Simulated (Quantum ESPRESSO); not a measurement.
# Short convergence ladders for P (Cm, 4 atoms in the cell)

```yaml
crystal:
  lattice:
    - [1.64672, -5.21380, 0.00000]
    - [1.64672, 5.21380, 0.00000]
    - [0.00000, 0.00000, 4.35810]
  atoms:
    - { symbol: P, position: [0.10170, 0.89830, 0.93087] }
    - { symbol: P, position: [0.39830, 0.60170, 0.41940] }
    - { symbol: P, position: [0.60170, 0.39830, 0.58060] }
    - { symbol: P, position: [0.89830, 0.10170, 0.08060] }
```

Base method: PBE, PseudoDojo standard norm-conserving (PBE) pseudopotentials (plane waves; Quantum ESPRESSO).

Base settings: ecutwfc = 45 Ry; occupations = smearing; smearing = fd; degauss = 0.0036749 Ry; potentials = {P: P.upf}; K_POINTS = automatic 6 6 4 0 0 0; conv_thr = 1e-08 Ry; mixing_beta = 0.7.

The count of work is k-points × plane waves × bands × iterations; it is no time. Core times come from one kind of shared machine, to one figure; runs under 30 s give none.

**The k-point mesh**

The second cell is the first with its lattice scaled by 0.98.

Only quantities that move along the ladder and can be compared are tabulated.

```tsv
K_POINTS	free energy less the last step's (meV/atom)	energy of the compressed cell less the first (meV/atom)	pressure (GPa)	largest difference of a force vector from the last step's (eV/Å)	count of work / last
automatic 2 2 2 0 0 0	294.14	54.05	4.92	0.419	0.025
automatic 3 3 3 0 0 0	81.53	46.43	3.94	0.204	0.042
automatic 5 5 3 0 0 0	14.94	40.74	3.14	0.075	0.089
automatic 6 6 4 0 0 0	2.88	41.20	3.13	0.027	0.17
automatic 11 11 8 0 0 0	0.00	40.59	3.05	0.000	1.0
```

Coarsest K_POINTS that holds the pressure within 1 GPa of the last step, with all finer ones: automatic 3 3 3 0 0 0, at 0.042 of the last step's count of work; the step before is off by 1.9 GPa.

Coarsest K_POINTS that holds the forces within 0.02 eV/Å: not settled: the last two steps still differ by 0.027 eV/Å, over half the tolerance, so the ladder does not show it.

Coarsest K_POINTS that holds the energy of the compressed cell less the first within 2 meV/atom of the last step, with all finer ones: automatic 5 5 3 0 0 0, at 0.089 of the last step's count of work; the step before is off by 5.8 meV/atom.

**The k-point mesh at a smearing width of 0.02 eV**

In this ladder: degauss = 0.00147 Ry.

Only quantities that move along the ladder and can be compared are tabulated.

| K_POINTS | free energy less the last step's (meV/atom) | pressure (GPa) | largest difference of a force vector from the last step's (eV/Å) | count of work / last | core time / last (rough) |
|---|---|---|---|---|---|
| automatic 4 4 3 0 0 0 | 28.16 | 3.12 | 0.080 | 0.032 | – |
| automatic 5 5 3 0 0 0 | 15.31 | 3.23 | 0.082 | 0.045 | – |
| automatic 5 5 4 0 0 0 | 7.23 | 3.28 | 0.048 | 0.062 | 0.1 |
| automatic 8 8 6 0 0 0 | 0.76 | 3.09 | 0.006 | 0.21 | 0.3 |
| automatic 14 14 10 0 0 0 | 0.00 | 3.06 | 0.000 | 1.0 | 1 |

Coarsest K_POINTS that holds the forces within 0.02 eV/Å of the last step, with all finer ones: automatic 8 8 6 0 0 0, at 0.21 of the last step's count of work and about 0.3 of the last step's time; the step before is off by 0.048 eV/Å.

Coarsest K_POINTS that holds the pressure within 0.2 GPa of the last step, with all finer ones: automatic 8 8 6 0 0 0, at 0.21 of the last step's count of work and about 0.3 of the last step's time; the step before is off by 0.22 GPa.

Coarsest K_POINTS that holds the free energy within 2 meV/atom of the last step, with all finer ones: automatic 8 8 6 0 0 0, at 0.21 of the last step's count of work and about 0.3 of the last step's time; the step before is off by 7.2 meV/atom.

**The mesh under tetrahedron occupations**

In this ladder: occupations = tetrahedra_opt; smearing = default; degauss = default.

Only quantities that move along the ladder and can be compared are tabulated.

```tsv
K_POINTS	free energy less the last step's (meV/atom)	pressure (GPa)	largest difference of a force vector from the last step's (eV/Å)	count of work / last	core time / last (rough)
automatic 5 5 3 0 0 0	15.19	3.24	0.086	0.058	–
automatic 7 7 5 0 0 0	1.94	3.09	0.008	0.17	0.2
automatic 10 10 8 0 0 0	0.17	3.10	0.010	0.55	0.5
automatic 13 13 9 0 0 0	0.00	3.08	0.000	1.0	1
```

Coarsest K_POINTS that holds the free energy within 5 meV/atom of the last step, with all finer ones: automatic 7 7 5 0 0 0, at 0.17 of the last step's count of work and about 0.2 of the last step's time; the step before is off by 15 meV/atom.

Coarsest K_POINTS that holds the forces within 0.02 eV/Å of the last step, with all finer ones: automatic 7 7 5 0 0 0, at 0.17 of the last step's count of work and about 0.2 of the last step's time; the step before is off by 0.086 eV/Å.

Coarsest K_POINTS that holds the pressure within 0.05 GPa of the last step, with all finer ones: automatic 7 7 5 0 0 0, at 0.17 of the last step's count of work and about 0.2 of the last step's time; the step before is off by 0.16 GPa.

On the base run: the starting cell has typed, rounded lattice constants, without a prior relaxation at this level. Its lattice was rescaled by up to half a per cent. One atom was moved a little off its site on purpose. In the base run, with a pressure of about 3 GPa the cell is away from its equilibrium volume at this level. Without a gap this mesh is coarse (it stands for a supercell whose shortest vector is 17 Å).
